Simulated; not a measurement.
Input and output of a self-consistent single point for Cr2TeSe (P-6m2, 4 atoms in the cell) (unnamed code)

Computed with PBEsol, PAW files made with PBE (plane waves; the unnamed code).

This input was run:

Unnamed-code input:
```yaml
crystal:
  lattice:
    - [3.961390, 0.000000, 0.000000]
    - [-1.980695, 3.430664, 0.000000]
    - [0.000000, 0.000000, 6.337770]
  atoms:
    - { symbol: Cr, position_ang: [1.980697, 1.143554, 1.506805], spin: 3.0 }
    - { symbol: Cr, position_ang: [1.980697, 1.143554, 4.830965], spin: 3.0 }
    - { symbol: Te, position_ang: [0.000000, 0.000000, 3.168885] }
    - { symbol: Se, position_ang: [-0.000002, 2.287110, 0.000000] }
basis:
  ecutwfc: 420.0 eV
kpoints:
  mp_grid: { grid: [6, 6, 3] }
hamiltonian:
  xc: pbesol
  pseudopotentials: { paw: { folder: ./paw }, kind: paw }
magnetization:
  spin_polarized: true
scf:
  occupations: { method: fermi_dirac, width: 0.1 eV }
output:
  forces: true
  eigenvalues: true
  stress: true
```

Output (repeated stretches shortened):

```
WARN the atoms were moved onto the symmetric positions of the space group found under crystal.symmetry.tolerance 1.0e-5 (fractional …
WARN dft: RAYON_NUM_THREADS=1 ignored (pool sized by the plan → 1); use --threads N
Pseudopotentials: kind: paw
Pseudopotential: Cr, paw, valence charge 14
Pseudopotential: Te, paw, valence charge 16
Pseudopotential: Se, paw, valence charge 16
Crystal: 4 atoms, lattice volume = 86.132 Å³
Basis set: ecut = 420 eV, 1725 PW (Γ), exchange–correlation on 54×54×90 points (8 copies of the dense FFT grid, shifted against one another)
Bands: 40, of which v1, the nominal top of the filled ones, is band 30 counted from 1 (29 counted from 0)
Symmetry: 12 space group operations
Space group: P-6m2 (ITA 187), of the structure as read, at distance tolerance 4.4e-5 Å
Magnetic group: BNS 187.209 (UNI 1439), of the structure as read, at distance tolerance 4.4e-5 Å
k-points: 14 of 108 (time reversal used)
PAW frozen core: Cr, regenerated for the run's functional, and the local potential with it
PAW frozen core: Te, regenerated for the run's functional, and the local potential with it
PAW frozen core: Se, regenerated for the run's functional, and the local potential with it
Initial density: superposition of atomic densities (chi_scale 0.1, normalization cell, long waves kept (reshape's long-wave potential 0.15 eV rms))
Starting moments: Σ|m| = 6 μB on 2 of 4 sites
Initial wavefunctions: pseudopotential atomic-orbital guess
Eigensolver: davidson
Functional: x = pbesol(κ = 0.804, μ = 0.12345679012345678), c = pbesol(β = 0.046)
SCF iter   1: F=—  HF=-19025.311666 eV  |F-HF|=—  |Δ(HF+E_count)|=         —  Δρ=5.39e-2 (↑3.51e-2 ↓5.39e-2)  dr2=4.64e0  dr2_m=1.23e0  M=7.322 μB ∫|m|=7.574 μB  β_m=0.30  ethr=3.10e-3  ⟨swp⟩=7.8  Hψ=4735  notcnv=0
Mixer restart at iter 1: flushing history
all-band conjugate gradients solve this SCF's bands
preconditioner: auto → Kerker (q_TF=auto, 2.569 Å⁻¹)
spin=Collinear: Kerker preconditioning applied to the charge; magnetization (m = ρ↑ − ρ↓) channel mixes plain (no charge-response kernel on spin).
SCF iter   2: F=—  HF=-19024.952623 eV  |F-HF|=—  |Δ(HF+E_count)|=   3.59e-1  Δρ=4.17e-2 (↑3.26e-2 ↓4.17e-2)  dr2=2.69e0  dr2_m=9.15e-1  M=7.502 μB ∫|m|=7.792 μB  β_m=0.58  ethr=3.10e-3  ⟨swp⟩=2.0  Hψ=1569  notcnv=0  defer=15
   [... lines left out ...]
SCF iter  11: F=—  HF=-19024.282894 eV  |F-HF|=—  |Δ(HF+E_count)|=   4.49e-6  Δρ=4.53e-5 (↑4.53e-5 ↓2.21e-5)  dr2=2.53e-6  dr2_m=5.56e-7  M=7.776 μB ∫|m|=8.213 μB  β_m=0.97  ethr=2.53e-8  ⟨swp⟩=2.0  Hψ=1920  notcnv=0  defer=19
SCF iter  12: F=—  HF=-19024.282893 eV  |F-HF|=—  |Δ(HF+E_count)|=   5.95e-7  Δρ=1.02e-5 (↑1.02e-5 ↓6.59e-6)  dr2=2.87e-7  dr2_m=1.04e-8  M=7.776 μB ∫|m|=8.213 μB  β_m=0.92  ethr=4.22e-9  ⟨swp⟩=2.0  Hψ=1800  notcnv=0  defer=19
SCF iter  13: F=—  HF=-19024.282893 eV  |F-HF|=—  |Δ(HF+E_count)|=   1.47e-8  Δρ=3.19e-6 (↑3.19e-6 ↓3.06e-6)  dr2=4.30e-8  dr2_m=1.58e-9  M=7.776 μB ∫|m|=8.213 μB  β_m=0.96  ethr=4.79e-10  ⟨swp⟩=2.0  Hψ=1600  notcnv=0  defer=19
SCF iter  14: F=-19024.282893 eV  HF=-19024.282893 eV  |F-HF|=1.68e-8  |Δ(HF+E_count)|=   2.28e-8  Δρ=2.94e-6 (↑2.94e-6 ↓1.42e-6)  dr2=2.11e-8  dr2_m=7.15e-10  M=7.776 μB ∫|m|=8.213 μB  ethr=7.16e-11  ⟨swp⟩=6.1  Hψ=4021  notcnv=0
SCF 1 converged in 14 iterations: F = -19024.282893 eV  dr2 = 2.11e-8
WARN: an SCF from antiferromagnetic starting moments (-3.65, 3.65, 0.00, 0.00 Bohr magnetons, atom by atom) was not made, by what the run has read of turns of …
SCF converged after 14 iterations
Magnetization: 7.7765 μB (33.8882 up, 26.1118 down)
Absolute magnetization: 8.2152 μB (∫|ρ↑−ρ↓|, with the PAW one-centre terms)
Spin contamination: 0.1542 ħ² per cell (⟨S²⟩ above its minimum at these occupations)
Per-site moments (μB) at R_I (Å): [(3.5752029002862384, 1.1297780090777378), (3.5752029002862384, 1.1297780090777378), (-0.10679967553438856, 1.166243326890246), (-0.07189681021740121, 1.1297780090777378)]
Free energy (F): -19024.282893 eV
Harris-Foulkes:  -19024.282893 eV  (|F-HF|=1.68e-8)
Internal energy: -19024.219286 eV  (E = F + TS)
E sigma→0 (E₀):  -19024.251089 eV
Entropy (-TS):   -0.063608 eV (-15.902 meV/atom)
Fermi energy:    11.434820 eV
--- Per-component energies (eV) ---
  E_band       = -1070.918325
  E_kinetic    = 883.904303
  E_local      = -7128.466458  (includes V_loc(G=0)·N_el)
  E_nonlocal   = -178.611906
  E_hartree    = 3489.873885
  E_xc         = -430.520863
  E_vxc        = -478.836032  (∫ρ·V_xc dr)
  E_paw        = -9077.260529  (= ΣΔE_a)
  E_vpaw       = -1148.652961  (= ΣTr[D̂ρ^β])
  E_aug_tail   = 0.001618  (compensation charges beyond the density's cutoff)
  E_ewald      = -6584.842599
  E_core_change = 1.703263  (= ΣΔE_core)
  E_smearing   = -0.063608  (= −TS)
  E_closure    = -0.000000  (closes the sum)
  Σ components = -19024.282893   (vs F -19024.282893, Δ=0.00e0)
   [... lines left out ...]
  max |Σ_I F_I| component: 1.53e-17 eV/Å
--- Stress (GPa, compression-positive) ---
       -4.601972       0.000000       0.000000
        0.000000      -4.601972       0.000000
        0.000000       0.000000      -5.391275
  P = ⅓ Tr σ = -4.8651 GPa (-48.651 kbar)
  The stress holds the Pulay correction. Without it, at fixed plane waves, as pw.x and ABINIT print it: P = -4.8924 GPa
--- Band table (eV; the first three rows and the last of 28) ---
  k-point 0 ↑: bands = ["-61.2432", "-61.2384", "-36.8842", "-36.8842", "-36.8802", "-36.8802", "-36.8741", "-32.7781", "-32.7445", "-32.7445", "-32.7388", "-32.7388", "-32.7166", "-25.7917", "-25.7917", "-25.7876", "-25.7876", "-25.7743", [...]
  k-point 1 ↑: bands = ["-61.2425", "-61.2390", "-36.8842", "-36.8842", "-36.8802", "-36.8802", "-36.8741", "-32.7674", "-32.7436", "-32.7436", "-32.7397", "-32.7397", "-32.7274", "-25.7917", "-25.7917", "-25.7876", "-25.7876", "-25.7743", [...]
  k-point 2 ↑: bands = ["-61.2431", "-61.2383", "-36.8841", "-36.8840", "-36.8802", "-36.8802", "-36.8741", "-32.7778", "-32.7460", "-32.7449", "-32.7400", "-32.7391", "-32.7165", "-25.7917", "-25.7906", "-25.7879", "-25.7876", "-25.7737", [...]
  k-point 13 ↓: bands = ["-57.6142", "-57.6105", "-36.8946", "-36.8945", "-36.8904", "-36.8902", "-36.8863", "-29.2131", "-29.1686", "-29.1510", "-29.1495", "-29.1453", "-29.1444", "-25.8126", "-25.8118", "-25.8074", "-25.8066", "-25.7964", [...]
```

The run converged in 14 iterations.

The starting cell comes from a database of computed structures (which also holds hypothetical and non-ambient phases and stackings), without a prior relaxation at this level. Spin-orbit coupling is off. The magnetic order is the one reached from the typed start; others were not searched systematically. The program warned that, by what it read of turns of the moments, another magnetic order lies lower. With a pressure of about -5 GPa the cell is away from its equilibrium volume at this level. The unnamed code's pressure includes its estimate of the finite-basis (Pulay) stress.
